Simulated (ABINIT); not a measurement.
## Input and output of a self-consistent single point for BaF2 (I4mm, 3 atoms in the cell) (ABINIT)

Computed with PBE, PAW (JTH v2.0 PBE PAW) (plane waves; ABINIT).

Input as run:

```
# BaF2, JTH v2.0 PBE PAW
pp_dirpath "./"
pseudos "Ba.GGA_PBE-JTH.xml, F.GGA_PBE-JTH.xml"
acell 3*1.0
rprim
        -0.0000000000    5.8405765334    5.8405765334
         5.8405765334   -0.0000000000    5.8405765334
         5.8405765334    5.8405765334   -0.0000000000
natom 3
ntypat 2
znucl 56 9
typat 1 2 2
xcart
         5.8405765334    5.8405765334    0.0944888472
         2.9202882667    2.9202882667    2.9202882667
         8.7608648001    8.7608648001    8.7608648001
ecut 653 eV
pawecutdg 1306 eV
pawxcdev 0
ixc 11
occopt 3
tsmear 0.01 eV
nband 17
kptopt 1
ngkpt 3 3 3
nshiftk 1
shiftk 0 0 0
nstep 80
tolvrs 1.0e-12
prtwf 0
prtden 0
```

Output (repeated stretches shortened):

```
 Symmetries : space group I4 m m (#107); Bravais tI (body-center tetrag.)

 -outvars: echo values of preprocessed input variables --------
            acell      1.0000000000E+00  1.0000000000E+00  1.0000000000E+00 Bohr
             ecut      2.39973095E+01 Hartree
              ixc          11
         kptrlatt        3    0    0      0    3    0      0    0    3
          kptrlen      2.47794676E+01
            natom           3
            nband          17
            ngfft          40      40      40
          ngfftdg          54      54      54
             nkpt           6
            nstep          80
             nsym           8
           ntypat           2
           occopt           3
        pawecutdg      4.79946190E+01 Hartree
         pawxcdev           0
            rprim     -0.0000000000E+00  5.8405765334E+00  5.8405765334E+00
                       5.8405765334E+00 -0.0000000000E+00  5.8405765334E+00
                       5.8405765334E+00  5.8405765334E+00 -0.0000000000E+00
          spgroup         107
           tolvrs      1.00000000E-12
           tsmear      3.67493254E-04 Hartree
            typat      1  2  2
           useylm           1
             xred      8.0890000037E-03  8.0890000037E-03  9.9191100000E-01
                       2.5000000000E-01  2.5000000000E-01  2.5000000000E-01
                       7.5000000000E-01  7.5000000000E-01  7.5000000000E-01
            znucl       56.00000    9.00000

== DATASET  1 ==================================================================

 Exchange-correlation functional for the present dataset will be:
  GGA: Perdew-Burke-Ernzerhof functional - ixc=11
 Citation for XC functional:
  J.P.Perdew, K.Burke, M.Ernzerhof, PRL 77, 3865 (1996)

 Real(R)+Recip(G) space primitive vectors, cartesian coordinates (Bohr,Bohr^-1):
 R(1)=  0.0000000  5.8405765  5.8405765  G(1)= -0.0856080  0.0856080  0.0856080
 R(2)=  5.8405765  0.0000000  5.8405765  G(2)=  0.0856080 -0.0856080  0.0856080
 R(3)=  5.8405765  5.8405765  0.0000000  G(3)=  0.0856080  0.0856080 -0.0856080
 Unit cell volume ucvol=  3.9847140E+02 bohr^3
 Angles (23,13,12)=  6.00000000E+01  6.00000000E+01  6.00000000E+01 degrees

 Coarse grid specifications (used for wave-functions):

 getcut: wavevector=  0.0000  0.0000  0.0000  ngfft=  40  40  40
         ecut(hartree)=     23.997   => boxcut(ratio)=   2.19605

 Fine grid specifications (used for densities):

 getcut: wavevector=  0.0000  0.0000  0.0000  ngfft=  54  54  54
         ecut(hartree)=     47.995   => boxcut(ratio)=   2.09706

   1.75480024E+03                                ecore*ucvol(ha*bohr**3)

_setup2: Arith. and geom. avg. npw (full set) are    2240.556    2240.535

--- !BeginCycle
solver: {iscf: 17, nstep: 80, nline: 4, wfoptalg: 10, }
tolerances: {tolvrs: 1.00E-12, }
...

     iter   Etot(hartree)      deltaE(h)  residm     nres2
 ETOT  1  -74.889522578736    -7.489E+01 3.348E-02 3.010E+01
 ETOT  2  -74.880709064840     8.814E-03 8.904E-04 2.062E+01
 ETOT  3  -74.866702662407     1.401E-02 4.756E-04 1.493E+00
 ETOT  4  -74.867010177373    -3.075E-04 2.468E-05 1.204E-01
 ETOT  5  -74.867371603108    -3.614E-04 4.753E-06 2.055E-02
 ETOT  6  -74.867791635880    -4.200E-04 1.283E-05 1.368E-03
   [... 3 lines left out ...]
 ETOT 10  -74.867854302930    -3.781E-09 5.429E-07 1.150E-08
 ETOT 11  -74.867854302919     1.079E-11 1.328E-06 5.610E-10
 ETOT 12  -74.867854302933    -1.340E-11 4.907E-07 1.527E-11
 ETOT 13  -74.867854302933     9.948E-14 1.207E-06 1.877E-12
 ETOT 14  -74.867854302933    -2.558E-13 4.664E-07 2.177E-13

 At SCF step   14       nres2   =  2.18E-13 < tolvrs=  1.00E-12 =>converged.

 Cartesian components of stress tensor (hartree/bohr^3)
  sigma(1 1)= -9.03352366E-05  sigma(3 2)=  0.00000000E+00
  sigma(2 2)= -9.03352366E-05  sigma(3 1)=  0.00000000E+00
  sigma(3 3)= -8.88800702E-05  sigma(2 1)=  0.00000000E+00

 ----iterations are completed or convergence reached----

 reduced coordinates (array xred) for    3 atoms
       0.008089000004      0.008089000004      0.991910999996
       0.250000000000      0.250000000000      0.250000000000
       0.750000000000      0.750000000000      0.750000000000
 cartesian forces (eV/Angstrom) at end:
    1      0.00000000000000     0.00000000000000    -0.19908300218909
    2      0.00000000000000    -0.00000000000000     0.09954150109455
    3     -0.00000000000000     0.00000000000000     0.09954150109455
 frms,max,avg= 8.1275295E-02 1.9908300E-01   0.000E+00  0.000E+00 -1.904E-04 e/A
 length scales=  1.000000000000  1.000000000000  1.000000000000 bohr
              =  0.529177208590  0.529177208590  0.529177208590 angstroms
 Fermi (or HOMO) energy (hartree) =   0.05964   Average Vxc (hartree)=  -0.32909
 Eigenvalues (hartree) for nkpt=   6  k points:
 kpt#   1, nband= 17, wtk=  0.03704, kpt=  0.0000  0.0000  0.0000 (reduced coord)
  -0.90818   -0.75729   -0.75476   -0.35024   -0.35024   -0.35009   -0.11636   -0.11624
  -0.11624   -0.06389   -0.06376   -0.06376    0.18959    0.27866    0.27907    0.36093
   0.36107
      occupation numbers for kpt#   1
   2.00000    2.00000    2.00000    2.00000    2.00000    2.00000    2.00000    2.00000
   2.00000    2.00000    2.00000    2.00000    0.00000    0.00000    0.00000    0.00000
   0.00000
 prteigrs : prtvol=0 or 1, do not print more k-points.

--- !EnergyTerms
comment             : Components of total free energy in Hartree
kinetic             :  2.83714472943953E+01
hartree             :  2.12675508252943E+01
xc                  : -1.64613657601818E+01
Ewald energy        : -5.30335152684575E+01
psp_core            :  4.40382985086261E+00
local_psp           : -6.15147677624277E+01
spherical_terms     :  2.09896654122571E+00
internal            : -7.48678542792890E+01
'-kT*entropy'       :  3.76317877059829E-16
total_energy        : -7.48678542792890E+01
total_energy_eV     : -2.03725792156828E+03
...

-Cartesian components of stress tensor (GPa)         [Pressure=  2.6435E+00 GPa]
- sigma(1 1)= -2.65775397E+00  sigma(3 2)=  0.00000000E+00
- sigma(2 2)= -2.65775397E+00  sigma(3 1)=  0.00000000E+00
- sigma(3 3)= -2.61494150E+00  sigma(2 1)=  0.00000000E+00

 Calculation completed.
```

The run converged in 14 iterations.

The starting cell has typed, rounded lattice constants, without a prior relaxation at this level. Its lattice was rescaled by up to half a per cent. One atom was moved a little off its site on purpose.
